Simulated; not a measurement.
Several settings converged on a (111) slab of Be2C (cut from a parent of space group no. 225; 12 atoms in the cell)

```yaml
crystal:
  lattice:
    - [3.05964, 0.00000, 0.00000]
    - [1.52982, 2.64972, 0.00000]
    - [0.00000, 0.00000, 22.74360]
  atoms:
    - { symbol: Be, position: [0.00000, 0.00000, 0.30778] }
    - { symbol: Be, position: [0.66667, 0.66667, 0.36270] }
    - { symbol: Be, position: [0.33333, 0.33333, 0.41762] }
    - { symbol: Be, position: [0.00000, 0.00000, 0.47254] }
    - { symbol: Be, position: [0.66667, 0.66667, 0.52746] }
    - { symbol: Be, position: [0.33333, 0.33333, 0.58238] }
    - { symbol: Be, position: [0.00000, 0.00000, 0.63730] }
    - { symbol: Be, position: [0.66667, 0.66667, 0.69222] }
    - { symbol: C, position: [0.33333, 0.33333, 0.33524] }
    - { symbol: C, position: [0.66667, 0.66667, 0.44508] }
    - { symbol: C, position: [0.00000, 0.00000, 0.55492] }
    - { symbol: C, position: [0.33333, 0.33333, 0.66476] }
```

Base method: PBEsol, default PAW files made with PBE (plane waves).

Base settings: basis.ecutwfc = 420 eV; kpoints.mp_grid.grid = 8 8 1; hamiltonian.xc = pbesol; hamiltonian.pseudopotentials = {kind: paw} (the program's default PAW files); scf.occupations.method = fermi_dirac; scf.occupations.width = 0.02 eV.

The count of work is k-points × plane waves × bands × iterations; it is no time. 

**The k-point mesh**

Only quantities that move along the ladder and can be compared are tabulated.

```tsv
kpoints.mp_grid.grid	free energy less the last step's (meV/atom)	largest difference of a force vector from the last step's (eV/Å)	gap on the mesh (eV)	count of work / last
2 2 1	402.88	0.521	0.995	0.040
3 3 1	65.73	0.085	1.070	0.042
4 4 1	15.41	0.030	1.093	0.063
5 5 1	4.13	0.015	1.107	0.079
6 6 1	1.17	0.006	1.114	0.11
7 7 1	0.37	0.002	1.117	0.14
8 8 1	0.11	0.001	1.118	0.18
9 9 1	0.05	0.000	1.118	0.19
11 11 1	0.01	0.000	1.118	0.29
12 12 1	0.00	0.000	1.118	0.34
14 14 1	0.00	0.000	1.118	0.43
17 17 1	0.00	0.000	1.118	0.59
20 20 1	0.00	0.000	1.118	0.79
23 23 1	0.00	0.000	1.118	1.0
```

Coarsest kpoints.mp_grid.grid that holds the forces within 0.005 eV/Å of the last step, with all finer ones: 7 7 1, at 0.14 of the last step's count of work; the step before is off by 0.006 eV/Å.

Coarsest kpoints.mp_grid.grid that holds the free energy within 1 meV/atom of the last step, with all finer ones: 7 7 1, at 0.14 of the last step's count of work; the step before is off by 1.2 meV/atom.

**The depth of the slab**

On a (111) slab of Be2C (cut from a parent of space group no. 225; 3 atoms in the cell), and deeper slabs.

Surface energy = (E_slab − N e_bulk)/2A, with e_bulk from the bulk crystal on its finest mesh (511 k-points); errors per atom of slab and bulk, whose meshes differ, grow with N.

The mesh stays at the base's, so the ladder's end is converged at best in this setting alone.

Only quantities that move along the ladder and can be compared are tabulated.

| atoms | unrelaxed surface energy (J/m²) | count of work / last |
|---|---|---|
| 3 | 1.972 | 0.029 |
| 6 | 1.938 | 0.070 |
| 9 | 1.906 | 0.12 |
| 12 | 1.895 | 0.23 |
| 15 | 1.892 | 0.29 |
| 18 | 1.891 | 0.33 |
| 21 | 1.891 | 0.42 |
| 24 | 1.890 | 0.59 |
| 27 | 1.891 | 0.72 |
| 33 | 1.891 | 1.0 |

Smallest size that holds the unrelaxed surface energy within 0.02 J/m² of the last step, with all finer ones: 9, at 0.12 of the last step's count of work; the step before is off by 0.047 J/m².

On the base run: the starting cell has typed, rounded lattice constants, without a prior relaxation at this level. The slab is cut from that crystal, and its faces are unrelaxed. Its lattice was rescaled by up to half a per cent. Spin polarisation is off, though cut faces can carry moments; a gap of a slab can lie between surface states. In the base run, forces exceed 1 eV/Å.

Keys are those of the program.
